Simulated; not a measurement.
Take Lu in the hcp (Mg type) structure (space group P6_3/mmc, No. 194; a = 3.443 Å, c = 5.367 Å; relaxed with 0.1 eV smearing) as the base. Axes: x lies along a and z along c of the hexagonal cell.

Calculations: PBEsol, no SOC.

Perturbation: the cell is stretched by 2.50 % along x with no lateral relaxation, atoms relaxed at fixed cell.

Task: Predict the stress tensor and what it implies for the stiffness.

Result: Stress of the strained cell less that of the base (GPa, compression positive):
```
   -2.3     0.0     0.0
    0.0    -0.7     0.0
    0.0     0.0    -0.5
```

Then −Δσ_ii/ε with ε = 0.0250 gives secant stiffness values (nonlinear terms included at this strain): C11 ≈ 90 GPa, C12 ≈ 28 GPa and C13 ≈ 22 GPa.

As a check, the harmonic strain energy −½ V₀ Δσ:ε is 4.9 meV/atom; the computed energy rise is 5.0 meV/atom.

No phonon test of stability was made.
